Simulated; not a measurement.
A relaxation of cell and atoms of CuRhO₂ (R-3m, 4 atoms in the cell) with the program.

Level of theory: LDA (PW92), PAW files made with PBE (plane waves).

```
CELL_PARAMETERS angstrom
      1.56132     0.90143     5.75614
     -1.56132     0.90143     5.75614
      0.00000    -1.80285     5.75614
ATOMIC_POSITIONS crystal
  Cu 0.00000 0.00000 0.00000
  Rh 0.50000 0.50000 0.50000
  O  0.89284 0.89284 0.89284
  O  0.10716 0.10716 0.10716
```

Reference input (self-consistent single point, DFT, LDA (PW92), plane waves, PAW files made with PBE): kpoints.mp_grid.grid = 6 6 6; hamiltonian.xc = lda; hamiltonian.pseudopotentials = {kind: paw} (the program's default PAW files); scf.occupations.method = fermi_dirac; scf.occupations.width = 0.0037 Ry. This run's input differs from it in these lines:

```diff
@@ -18,2 +18,4 @@
   occupations: { method: fermi_dirac, width: 0.0037 Ry }
+relax:
+  cell: {}
 output:
```

Output, abridged:

```
   [... SCF lines of the steps left out ...]
relax step   1: F+E_penalty+E_count = -13942.29969511 eV  Δ(F+E_penalty+E_count) = +0.000e0 eV  max|allowed force component| = 2.926e-1 eV/Å  Δτ_max = 0.0000 Å  P = -15.559 GPa  Ω = 48.608 Å³  (10 SCF iters, dr2 threshold 1.00e-7 eV, accepted)
relax step   2: F+E_penalty+E_count = -13942.50126686 eV  Δ(F+E_penalty+E_count) = -2.016e-1 eV  max|allowed force component| = 1.863e-1 eV/Å  Δτ_max = 0.0063 Å  P = -3.617 GPa  Ω = 45.403 Å³  energy of the carried Pulay correction = +1.056e-2 eV  [...]
   [... lines left out ...]
relax step   7: F+E_penalty+E_count = -13942.51043722 eV  Δ(F+E_penalty+E_count) = -2.624e-4 eV  max|allowed force component| = 1.785e-4 eV/Å  Δτ_max = 0.0002 Å  P = -0.002 GPa  Ω = 44.720 Å³  energy of the carried Pulay correction = +2.096e-4 eV  [...]
relax step   8: F+E_penalty+E_count = -13942.51030329 eV  Δ(F+E_penalty+E_count) = +1.339e-4 eV  max|allowed force component| = 1.053e-4 eV/Å  Δτ_max = 0.0000 Å  P = -0.007 GPa  Ω = 44.720 Å³  stress off target by 7.74e-3 GPa  SCF on the basis [...]
basis re-selected at this cell: Δ(F+E_penalty+E_count) = +1.339e-4 eV, ΔP = -0.005 GPa vs the last step
the relaxation is at rest under the 12 symmetry operations that the run kept from its start: a minimum is not shown …
Free energy (F): -13942.510303 eV
Internal energy: -13942.510271 eV  (E = F + TS)
E sigma→0 (E₀):  -13942.510287 eV
Entropy (-TS):   -0.000032 eV (-0.008 meV/atom)
Fermi energy:    13.330731 eV
--- Forces (eV/Å), atoms counted from 1 ---
  atom   1  Cu     0.00000000     0.00000000     0.00000000
   [... lines left out ...]
  cell:  # Å, volume = 44.7200 Å³
   [... lines left out ...]
    - [-1.4890092754426193e-33, -1.7576611306723935, 5.571591370687101]
  atoms:
    - { symbol: Cu, position: [-1.5696312493937007e-21, -1.5696312493936494e-21, -1.5696317102033932e-21] }
    - { symbol: Rh, position: [0.5000000000000001, 0.5000000000000001, 0.5] }
    - { symbol: O, position: [0.8925245767890726, 0.8925245767890726, 0.8925245767890726] }
    - { symbol: O, position: [0.10747542321092741, 0.10747542321092741, 0.1074754232109274] }
```

The run converged. 

Summary of the result:
| Property | Result |
|---|---|
| Free energy E − TS (on the zero of these files) | -13942.5103 eV |
| Gap on the k-point mesh | 0.81 eV |
| Pressure | -0.01 GPa |
| Final cell | a = 5.8423 Å, b = 5.8423 Å, c = 5.8423 Å, α = 30.20°, β = 30.20°, γ = 30.20° |
| Final volume per atom | 11.18 Å³ |
| Relaxation steps | 8 |

The starting cell comes from a database of computed structures (which also holds hypothetical and non-ambient phases and stackings), without a prior relaxation at this level. Its lattice was rescaled by a random factor within 2.5 % of one. The relaxation keeps the symmetry of its start, so its end need not be a minimum. The program's pressure includes its estimate of the finite-basis (Pulay) stress. Without the estimate this run gives -0.56 GPa.

Keys are those of the program.
